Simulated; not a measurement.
## H on the 1x1 (0001) surface of hexagonal WC (cut with top plane W), one in a 2x2 cell, started at the site 'bridge W-W (span 2.9 Å)'

All values below come from r2SCAN, at the PBE geometry (plane waves to 500 eV, PAW).

Model: 29-atom slab, 8.4 Å thick at the start under the adsorbate (thin: gaps and levels are the slab's own), 6x6x1 mesh, Fermi-Dirac 0.1 eV, dipole correction, single point; on the structure that PBE left under its start's symmetry; no spin, no spin-orbit, no U, no dispersion correction. At the end it is bonded to 3 W. In PBE it is, or lies within 0.03 eV of, the lowest of the starts that converged; the order may differ at this level.

```yaml
adsorption energy against ½ H2(g) at the same level: -0.99 eV
work_function_of_the_top_face: 4.61 eV
change_of_the_work_function: -0.46 eV
change_of_the_step_from_the_bottom_to_the_top_vacuum_level_against_the_clean_slab: -0.44 eV
height of the binding atom over the mean of the host atoms within 0.3 Å of the top one: 0.962 Å
nearest_host_atoms_of_the_binding_atom: W at 1.97 Å, W at 1.97 Å, W at 1.97 Å
note: the adsorbate left its starting site by 0.8 Å
cost: very roughly 4 core-minutes
```

A negative adsorption energy means that the adsorbate is more stable on the surface than in its reference.
